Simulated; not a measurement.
A junction of MgSe and AgCl (rock salt type) with the (001) plane, the lattice of AgCl, plain interfaces has a valence offset of -1.10 eV and a conduction offset of -1.11 eV (AgCl less MgSe; cell of 6/6 layers).

Plane-wave PAW runs of the program at 420 eV without spin–orbit coupling: superlattices relaxed at PBE give the line-up of the potential, and HSE06 the edges of the strained bulks, on coarser meshes and at the points of PBE's edges. Conduction edges are the lowest valleys, and lattices are PBE's, which mostly lie over measured ones. Materials are held in the type named, stable or not, and perovskites are cubic and untilted by symmetry.

The pair is picked from cases where an offset moves by 0.05 eV or more; larger jumps than 0.2 eV per 1 % of strain, or 0.6 eV, are left out as doubtful line-ups.

### Question
How do they change on going to the lattice of BaO, all else kept?

### Answer
The valence offset moves by +0.10 eV to -1.00 eV, and the conduction offset stays within 0.05 eV, at -1.13 eV.
